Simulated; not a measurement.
Starting geometry of a relaxation of a model of amorphous silicon nitride (Si₄₅N₆₀), as a machine-learned potential (CHGNet) left it. It is a model cell: composition and starting density were chosen by hand, and all elements were melted together.

```
N4Si3
1.0
   10.69537     0.00000     0.00000
    0.00000    10.69537     0.00000
    0.00000     0.00000    10.69537
Si N
45 60
Direct
  0.35643   0.73247   0.52997
  0.91423   0.05618   0.04860
  0.05202   0.72862   0.28265
  0.21296   0.20085   0.99339
  0.57348   0.09520   0.31916
  0.29757   0.32472   0.69285
  0.17347   0.46694   0.90830
  0.95431   0.64527   0.82074
  0.50259   0.80496   0.27925
  0.25439   0.45992   0.47361
  0.84414   0.46138   0.19789
  0.99634   0.32969   0.09637
  0.26603   0.02859   0.72033
  0.99650   0.58232   0.51891
  0.49650   0.47749   0.55782
  0.14236   0.48832   0.28396
  0.45791   0.53087   0.81062
  0.78588   0.40616   0.48026
  0.18988   0.92670   0.11716
  0.22851   0.90253   0.42200
  0.91186   0.82528   0.05282
  0.86270   0.20584   0.30433
  0.60677   0.26847   0.88261
  0.42438   0.15350   0.09311
  0.08083   0.82371   0.63241
  0.03365   0.98651   0.87193
  0.12619   0.67101   0.06605
  0.94227   0.07941   0.55824
  0.42084   0.42330   0.03542
  0.57987   0.59531   0.21158
  0.47740   0.82996   0.78458
  0.43507   0.96542   0.52400
  0.37246   0.69277   0.01897
  0.77418   0.86592   0.82437
  0.07240   0.23254   0.79286
  0.74058   0.94563   0.27138
  0.72629   0.61191   0.66936
  0.86774   0.40506   0.86769
  0.44000   0.35856   0.29120
  0.54721   0.25445   0.53167
  0.75814   0.67633   0.37701
  0.03603   0.29617   0.53824
  0.73254   0.18636   0.69047
  0.53618   0.04310   0.85228
  0.81100   0.88852   0.55633
  0.24304   0.19046   0.77770
  0.44300   0.33249   0.62833
  0.13729   0.34226   0.02453
  0.35269   0.27884   0.03236
  0.24307   0.79130   0.04183
  0.53055   0.41503   0.90967
  0.82282   0.93653   0.13019
  0.04079   0.93893   0.03384
  0.79490   0.35466   0.32099
  0.48163   0.71544   0.14039
  0.38726   0.84653   0.39751
  0.70364   0.29116   0.56842
  0.97537   0.91938   0.55340
  0.19508   0.33831   0.56527
  0.17008   0.62966   0.21789
  0.52537   0.09557   0.47883
  0.86879   0.00080   0.87592
  0.52974   0.38237   0.42432
  0.74381   0.56669   0.50995
  0.58563   0.16013   0.75475
  0.74725   0.58788   0.21963
  0.36814   0.57091   0.52181
  0.76190   0.78263   0.67412
  0.12740   0.54131   0.43685
  0.61556   0.90004   0.84670
  0.82766   0.54434   0.78596
  0.01651   0.67563   0.66583
  0.57535   0.94590   0.25295
  0.27445   0.06700   0.08158
  0.98445   0.71822   0.13668
  0.01185   0.18453   0.65571
  0.73642   0.10373   0.30978
  0.56795   0.55451   0.68543
  0.03089   0.38450   0.81923
  0.00635   0.42649   0.22551
  0.55018   0.13711   0.98534
  0.97033   0.18079   0.42939
  0.14153   0.89023   0.28213
  0.47250   0.19737   0.24364
  0.46167   0.82455   0.61905
  0.93642   0.67734   0.39484
  0.13357   0.92990   0.75705
  0.29779   0.45636   0.78864
  0.39309   0.97395   0.80822
  0.93853   0.42556   0.54024
  0.86920   0.76097   0.90912
  0.58550   0.68614   0.34807
  0.76621   0.28047   0.83101
  0.50371   0.45372   0.17549
  0.93768   0.18135   0.15304
  0.06221   0.13761   0.92487
  0.28244   0.40226   0.32170
  0.86633   0.40977   0.03612
  0.28333   0.02017   0.55052
  0.76637   0.84904   0.40289
  0.31058   0.54014   0.01316
  0.43880   0.69176   0.86474
  0.08123   0.60391   0.92367
  0.20260   0.78671   0.53287
  0.79077   0.05017   0.61074
```

The numbers are results of PBE, scalar-relativistic without spin-orbit coupling (plane waves to 420 eV, PAW), not measurements. Sampling: the zone centre alone; Fermi-Dirac width 0.02 eV; no spin polarisation. The cell is held.

Bonds are counted up to Si-Si 2.60 Å, Si-N 2.10 Å, N-N 1.70 Å. Two cations that share two anions don't count as bonded, nor two that share one unless they lie closer than Si-Si 2.38 Å.

**Question.** What does the relaxation do?

**Answer.** The energy falls by 7 meV/atom in 7 steps, and the largest force component goes from 0.91 to 0.020 eV/Å. The calculation finished and met its thresholds. A later point on a denser mesh shows stress components of up to 6.4 GPa. Mean coordination at one set of cut-offs (metal atoms count anions alone where O, N, F or Cl are present): Si 4.04 to 4.02, N 3.03 to 3.02.

**Question.** Which 12 atoms move most, and how (Å, apart from the cell's own change and a common shift)?

**Answer.** 
```json
[
 {"atom": "Si4", "dx": "-0.01", "dy": "0.03", "dz": "0.21"},
 {"atom": "N76", "dx": "-0.15", "dy": "0.05", "dz": "0.05"},
 {"atom": "Si40", "dx": "0.02", "dy": "-0.07", "dz": "0.14"},
 {"atom": "N89", "dx": "0.03", "dy": "0.02", "dz": "-0.15"},
 {"atom": "N96", "dx": "0.15", "dy": "0.01", "dz": "-0.01"},
 {"atom": "N46", "dx": "-0.04", "dy": "-0.02", "dz": "-0.15"},
 {"atom": "N49", "dx": "0.01", "dy": "0.02", "dz": "0.14"},
 {"atom": "Si7", "dx": "-0.09", "dy": "-0.02", "dz": "-0.09"},
 {"atom": "N91", "dx": "0.09", "dy": "0.07", "dz": "-0.06"},
 {"atom": "Si2", "dx": "-0.09", "dy": "-0.02", "dz": "0.07"},
 {"atom": "N65", "dx": "0.02", "dy": "0.03", "dz": "-0.10"},
 {"atom": "N62", "dx": "0.02", "dy": "0.07", "dz": "0.08"}
]
```
